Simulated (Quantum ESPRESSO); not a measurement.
## Worked example: self-consistent single point of HfMg6Sn (Amm2, 8 atoms in the cell) in Quantum ESPRESSO

Method: PBEsol, GBRV 1.5 ultrasoft (PBESOL) pseudopotentials (plane waves; Quantum ESPRESSO).

Input as run:

```fortran
&CONTROL
 calculation = 'scf'
 prefix = 'scf'
 outdir = './work'
 pseudo_dir = './'
 tprnfor = .true.
 tstress = .true.
/
&SYSTEM
 ibrav = 0
 nat = 8
 ntyp = 3
 ecutwfc = 40
 ecutrho = 320
 occupations = 'smearing'
 smearing = 'gauss'
 degauss = 0.0147
/
&ELECTRONS
 conv_thr = 1.0e-11
 mixing_beta = 0.5
/
ATOMIC_SPECIES
Mg    24.3050  mg_pbesol_v1.4.uspp.F.UPF
Hf   178.4900  hf_pbesol_v1.uspp.F.UPF
Sn   118.7100  sn_pbesol_v1.4.uspp.F.UPF
ATOMIC_POSITIONS {crystal}
Mg    0.5000000000    0.3326100000    0.8337500000
Mg    0.5000000000    0.8337500000    0.3326100000
Mg    0.5000000000    0.3329800000    0.3329800000
Mg    0.0000000000    0.1734000000    0.6639000000
Mg    0.0000000000    0.6639000000    0.1734000000
Mg    0.0000000000    0.1659900000    0.1659900000
Hf    0.0000000000    0.6691100000    0.6691100000
Sn    0.5000000000    0.8282600000    0.8282600000
K_POINTS {automatic}
4 3 3  0 0 0
CELL_PARAMETERS {bohr}
   9.4154092379     0.0000000000     0.0000000000
   0.0000000000     6.1520317446    10.4393951330
   0.0000000000    -6.1520317446    10.4393951330
```

Log, with long lists cut:

```
     Message from routine setup:
     using ibrav=0 with symmetry is DISCOURAGED, use correct ibrav instead
     G-vector sticks info
     --------------------
     sticks:   dense  smooth     PW     G-vecs:    dense   smooth      PW
     Sum        2901    1445    427               116873    41311    6451

     bravais-lattice index     =            0
     lattice parameter (alat)  =       9.4154  a.u.
     unit-cell volume          =    1209.3809 (a.u.)^3
     number of atoms/cell      =            8
     number of atomic types    =            3
     number of electrons       =        86.00
     number of Kohn-Sham states=           52
     kinetic-energy cutoff     =      40.0000  Ry
     charge density cutoff     =     320.0000  Ry
     scf convergence threshold =      1.0E-11
     mixing beta               =       0.5000
     number of iterations used =            8  plain     mixing
     Exchange-correlation= SLA  PW   PSX  PSC
                           (   1   4  10   8   0   0   0)

     crystal axes: (cart. coord. in units of alat)
               a(1) = (   1.000000   0.000000   0.000000 )
               a(2) = (   0.000000   0.653400   1.108756 )
               a(3) = (   0.000000  -0.653400   1.108756 )

     reciprocal axes: (cart. coord. in units 2 pi/alat)
               b(1) = (  1.000000  0.000000 -0.000000 )
               b(2) = ( -0.000000  0.765228  0.450956 )
               b(3) = (  0.000000 -0.765228  0.450956 )

     ./mg_pbesol_v1.4.uspp.F.UPF
     Pseudo is Ultrasoft, Zval = 10.0
     Using radial grid of  821 points,  7 beta functions with:
     Q(r) pseudized with  8 coefficients,  rinner =    1.200   1.200   1.200
                                                       1.200   1.200

     ./hf_pbesol_v1.uspp.F.UPF
     Pseudo is Ultrasoft + core correction, Zval = 12.0
     Using radial grid of  921 points,  8 beta functions with:
     Q(r) pseudized with  6 coefficients,  rinner =    1.200   1.200   1.200
                                                       1.200   1.200   1.200
                                                       1.200

     ./sn_pbesol_v1.4.uspp.F.UPF
     Pseudo is Ultrasoft + core correction, Zval = 14.0
     Using radial grid of  891 points,  6 beta functions with:
     Q(r) pseudized with  8 coefficients,  rinner =    1.350   1.350   1.350
                                                       1.350   1.350

     atomic species   valence    mass     pseudopotential
     Mg               10.00    24.30500     Mg( 1.00)
     Hf               12.00   178.49000     Hf( 1.00)
     Sn               14.00   118.71000     Sn( 1.00)

      4 Sym. Ops. (no inversion) found

   Cartesian axes

     site n.     atom                  positions (alat units)
         1        Mg     tau(   1) = (   0.5000000  -0.3274451   1.2932091  )
         2        Mg     tau(   2) = (   0.5000000   0.3274451   1.2932091  )
         3        Mg     tau(   3) = (   0.5000000   0.0000000   0.7383874  )
         4        Mg     tau(   4) = (   0.0000000  -0.3204929   0.9283617  )
         5        Mg     tau(   5) = (   0.0000000   0.3204929   0.9283617  )
         6        Mg     tau(   6) = (   0.0000000   0.0000000   0.3680849  )
         7        Hf     tau(   7) = (   0.0000000   0.0000000   1.4837600  )
         8        Sn     tau(   8) = (   0.5000000   0.0000000   1.8366771  )

     number of k points=    12  Gaussian smearing, width (Ry)=  0.0147
                       cart. coord. in units 2pi/alat
        k(    1) = (   0.0000000   0.0000000   0.0000000), wk =   0.0555556
        k(    2) = (   0.0000000  -0.2550759   0.1503186), wk =   0.2222222
        k(    3) = (   0.0000000   0.0000000   0.3006371), wk =   0.1111111
   [... 9 lines left out ...]

     Dense  grid:   116873 G-vectors     FFT dimensions: (  54,  72,  72)

     Smooth grid:    41311 G-vectors     FFT dimensions: (  40,  50,  50)

     Initial potential from superposition of free atoms

     starting charge      81.1986, renormalised to      86.0000

     negative rho (up, down):  1.142E-01 0.000E+00

     Self-consistent Calculation

     iteration #  1     ecut=    40.00 Ry     beta= 0.50
     Davidson diagonalization with overlap
     ethr =  1.00E-02,  avg # of iterations =  6.2

     negative rho (up, down):  1.083E-01 0.000E+00

     total energy              =   -1066.25684865 Ry
     estimated scf accuracy    <       6.83241362 Ry

     iteration #  2     ecut=    40.00 Ry     beta= 0.50
     Davidson diagonalization with overlap
     ethr =  7.94E-03,  avg # of iterations =  2.8

     negative rho (up, down):  1.086E-01 0.000E+00

     total energy              =   -1067.52702073 Ry
     estimated scf accuracy    <       4.61890697 Ry

     iteration #  3     ecut=    40.00 Ry     beta= 0.50
     Davidson diagonalization with overlap
     ethr =  5.37E-03,  avg # of iterations =  2.9

     negative rho (up, down):  1.109E-01 0.000E+00

     total energy              =   -1068.09334137 Ry
     estimated scf accuracy    <       0.16489599 Ry

   [... 10 blocks of this kind left out ...]

     iteration # 14     ecut=    40.00 Ry     beta= 0.50
     Davidson diagonalization with overlap
     ethr =  1.82E-13,  avg # of iterations =  2.3

     negative rho (up, down):  1.123E-01 0.000E+00

     total energy              =   -1068.14430961 Ry
     estimated scf accuracy    <          1.2E-11 Ry

     iteration # 15     ecut=    40.00 Ry     beta= 0.50
     Davidson diagonalization with overlap
     ethr =  1.00E-13,  avg # of iterations =  1.4

     negative rho (up, down):  1.123E-01 0.000E+00

     End of self-consistent calculation

          k = 0.0000 0.0000 0.0000 (  5207 PWs)   bands (ev):

   -68.2715 -67.8875 -67.8867 -67.7681 -67.7673 -67.6487 -54.8775 -35.2372
   -35.2324 -35.2270 -34.8727 -34.8632 -34.8622 -34.8606 -34.8230 -34.8196
   -34.7453 -34.7428 -34.7425 -34.7303 -34.7168 -34.7145 -34.6325 -34.6201
   -34.5840 -23.5434 -23.4788 -23.4421 -13.4618 -13.4563 -13.4244 -13.4186
   -13.4043  -1.0151   2.9324   4.1527   4.2232   5.1692   5.4273   5.4992
     5.5172   6.3501   7.2221   7.7379   8.8030   8.9008   9.7681  10.1516
    10.4587  10.5681  10.6186  11.1256

          k = 0.0000-0.2551 0.1503 (  5167 PWs)   bands (ev):

   -68.2715 -67.8873 -67.8869 -67.7679 -67.7675 -67.6487 -54.8775 -35.2372
   -35.2324 -35.2269 -34.8697 -34.8633 -34.8630 -34.8625 -34.8222 -34.8204
   -34.7441 -34.7432 -34.7401 -34.7337 -34.7163 -34.7149 -34.6327 -34.6201
   -34.5840 -23.5433 -23.4791 -23.4421 -13.4615 -13.4561 -13.4244 -13.4186
   -13.4042  -0.7397   1.9294   3.5559   3.7906   5.6137   5.6708   6.3661
     6.9672   7.0919   7.5379   7.6559   8.2105   8.6219   9.2931   9.5051
     9.9999  10.4847  10.7001  11.1106

   [... 10 blocks of this kind left out ...]

     the Fermi energy is     7.6013 ev

!    total energy              =   -1068.14430961 Ry
     estimated scf accuracy    <          2.3E-12 Ry
     smearing contrib. (-TS)   =      -0.00918274 Ry
     internal energy E=F+TS    =   -1068.13512688 Ry

     The total energy is F=E-TS. E is the sum of the following terms:
     one-electron contribution =    -694.77096194 Ry
     hartree contribution      =     348.36270872 Ry
     xc contribution           =    -217.43560433 Ry
     ewald contribution        =    -504.29126933 Ry

     convergence has been achieved in  15 iterations

     negative rho (up, down):  1.123E-01 0.000E+00

     Forces acting on atoms (cartesian axes, Ry/au):

     atom    1 type  1   force =     0.00000000   -0.00006294    0.00017859
     atom    2 type  1   force =     0.00000000    0.00006294    0.00017859
     atom    3 type  1   force =     0.00000000    0.00000000   -0.00059963
     atom    4 type  1   force =     0.00000000   -0.00139976   -0.00104270
     atom    5 type  1   force =     0.00000000    0.00139976   -0.00104270
     atom    6 type  1   force =     0.00000000    0.00000000    0.00007542
     atom    7 type  2   force =     0.00000000    0.00000000    0.00490448
     atom    8 type  3   force =     0.00000000    0.00000000   -0.00265205

     Total force =     0.006133     Total SCF correction =     0.000002

     negative rho (up, down):  1.123E-01 0.000E+00
          total   stress  (Ry/bohr**3)                   (kbar)     P=      -12.56
  -0.00007754   0.00000000   0.00000000          -11.41        0.00        0.00
   0.00000000  -0.00008021   0.00000000            0.00      -11.80        0.00
   0.00000000   0.00000000  -0.00009842            0.00        0.00      -14.48

   JOB DONE.
```

The run converged in 15 iterations.

The starting cell comes from a database of computed structures (which also holds hypothetical and non-ambient phases and stackings), without a prior relaxation at this level.

Cost on one core of a shared machine: roughly 2 min.
